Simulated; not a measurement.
A stack in vacuum: In-slab (√3×√3) on MoSe2 (√3×√3), started at antiparallel, shifted by (1/3,2/3) (MoSe2 trigonal-prismatic (1H); In-slab a film of four close-packed In layers, not bulk tetragonal indium; the planes next to the gap being Se below and In above; layers strained to one cell); the local minimum reached from a spacing of 2.9 Å, and another start can end elsewhere.

Calculation: PBE+D3(BJ) (plane waves to 420 eV, PAW). No spin–orbit coupling; the runs are not spin-polarised. Its k-point mesh 9×9×1, Fermi–Dirac width 0.05 eV. A dipole correction is on.

Question: Predict its spacing, binding and band alignment.

Answer: 
| Quantity | Result |
|---|---|
| gap between facing atomic planes | 3.03 Å |
| step of the vacuum level across the stack (top less bottom) | -0.52 eV |
| in-plane strain of In-slab against the same thin slab relaxed alone | -0.9 % |
| interaction energy of the frozen layers | -38.3 meV/Å² |
| interaction energy without the D3 term at this geometry | -2.3 meV/Å² |
| work functions of the lower and upper faces | 4.18 and 3.67 eV |
| electron and hole barriers of MoSe2, by shifting the isolated sheet's edges rigidly with the potential inside it | 0.45 and 1.11 eV |
| work function of the free In-slab face | 3.75 eV |
| electron barrier by the Schottky–Mott rule, from the layers frozen as in the stack | 0.04 eV |
